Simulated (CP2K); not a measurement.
Refining one setting for SiC (P6_3mc, 8 atoms in the cell)

```yaml
crystal:
  lattice:
    - [3.08051, 0.00000, 0.00000]
    - [-1.54025, 2.66780, 0.00000]
    - [0.00000, 0.00000, 10.08480]
  atoms:
    - { symbol: Si, position: [0.00000, 0.00000, 0.00000] }
    - { symbol: Si, position: [0.00000, 0.00000, 0.50000] }
    - { symbol: Si, position: [0.66667, 0.33333, 0.75018] }
    - { symbol: Si, position: [0.33333, 0.66667, 0.25018] }
    - { symbol: C, position: [0.00000, 0.00000, 0.81216] }
    - { symbol: C, position: [0.00000, 0.00000, 0.31216] }
    - { symbol: C, position: [0.66667, 0.33333, 0.56329] }
    - { symbol: C, position: [0.33333, 0.66667, 0.06329] }
```

Method of the run: CP2K with PBE, GPW, DZVP-MOLOPT-SR-GTH basis, GTH-PBE potentials (GTH_POTENTIALS).

The starting cell was generated: these elements placed on a structure prototype, without a prior relaxation; it need not be a known phase or ordering of this composition. Values carry the incompleteness of an atom-centred basis.

Held fixed: REL_CUTOFF = 50 Ry; SMEAR/METHOD = MARZARI_VANDERBILT; SIGMA = 0.1 eV; KPOINTS/SCHEME = MONKHORST-PACK 8 8 2; GAMMA_CENTERED = T; XC_FUNCTIONAL = PBE; Si/BASIS_SET = DZVP-MOLOPT-SR-GTH; Si/POTENTIAL = GTH-PBE-q4; C/BASIS_SET = DZVP-MOLOPT-SR-GTH; C/POTENTIAL = GTH-PBE-q4; METHOD = GPW; EPS_DEFAULT = 1e-10; NGRIDS = 5; SCF_GUESS = ATOMIC; EPS_SCF = 1e-07; MAX_SCF = 100; ADDED_MOS = 6; MIXING/METHOD = BROYDEN_MIXING; MIXING/ALPHA = 0.2.

ΔF is the free energy per atom less that of the last row (800 Ry).

The series runs over CUTOFF = 160 Ry; 200 Ry; 240 Ry; 280 Ry; 320 Ry; 360 Ry; 400 Ry; 460 Ry; 520 Ry; 600 Ry; 700 Ry; 800 Ry.

### Question
From which setting on does the largest force stay within 0.01 eV/Å of the last one?

### Answer
From CUTOFF = 320 Ry on; the one before it is off by 0.012 eV/Å. The value it settles on is 0.345 eV/Å at this level of theory and with the other settings as held.

```tsv
CUTOFF	ΔF (meV/atom)	pressure (GPa)	largest force (eV/Å)	gap on the mesh (eV)	iterations
160 Ry	-1.84	1.97	0.376	2.285	22
200 Ry	-0.76	1.97	0.304	2.286	23
240 Ry	-0.51	1.97	0.364	2.285	22
280 Ry	-0.04	1.95	0.333	2.285	22
320 Ry	0.03	1.95	0.342	2.285	21
360 Ry	0.03	1.95	0.342	2.285	21
400 Ry	0.00	1.95	0.345	2.285	22
460 Ry	0.00	1.95	0.345	2.285	22
520 Ry	-0.01	1.95	0.345	2.285	22
600 Ry	-0.01	1.95	0.344	2.285	22
700 Ry	0.00	1.95	0.345	2.285	22
800 Ry	0.00	1.95	0.345	2.285	22
```

The gap is read on the k-point mesh of the run and can differ from the gap over the whole zone at this level.
